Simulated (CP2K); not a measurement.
Band structure of TiB2 (P1, 3 atoms in the cell).

```yaml
crystal:
  lattice:
    - [3.03000, 0.00000, 0.00000]
    - [-1.51500, 2.62406, 0.00000]
    - [0.00000, 0.00000, 3.23000]
  atoms:
    - { symbol: Ti, position: [0.99067, 0.99826, 0.00354] }
    - { symbol: B, position: [0.33601, 0.65392, 0.47902] }
    - { symbol: B, position: [0.67331, 0.34782, 0.51745] }
```

Method of the run: PBE, GPW, TZVP-MOLOPT-SR-GTH basis, GTH-PBE potentials (GTH_POTENTIALS) (CP2K 2026.2).

Settings: CUTOFF = 600 Ry; REL_CUTOFF = 50 Ry; SMEAR/METHOD = GAUSSIAN; SIGMA = 0.2 eV; KPOINTS/SCHEME = MONKHORST-PACK 8 8 7; GAMMA_CENTERED = T; XC_FUNCTIONAL = PBE; Ti/BASIS_SET = TZVP-MOLOPT-SR-GTH; Ti/POTENTIAL = GTH-PBE-q12; B/BASIS_SET = TZVP-MOLOPT-SR-GTH; B/POTENTIAL = GTH-PBE-q3; METHOD = GPW; EPS_DEFAULT = 1e-10; EXTRAPOLATION = USE_GUESS.

The starting cell has typed, rounded lattice constants, without a prior relaxation at this level. Its atoms were displaced at random from the sites of space group no. 191. Spin polarisation is off. Values carry the incompleteness of an atom-centred basis.

Levels in eV from the Fermi level, bands 6 to 11:
```tsv
point	6	7	8	9	10	11
Γ	-2.97	-2.41	-2.34	-2.13	1.80	1.89
M	-9.26	-3.30	-3.24	-2.25	1.27	2.71
K	-8.23	-7.34	-2.13	-1.75	1.30	1.38
A	-7.65	-1.17	-0.45	-0.21	0.12	0.42
L	-7.61	-4.64	-3.90	-3.16	2.42	2.88
H	-8.44	-5.74	-3.33	-3.09	2.46	4.10
```

Bands cross the Fermi level along this path, so the cell is metallic at this level.

Higher empty bands are left out: an atom-centred basis made for the valence describes them poorly.
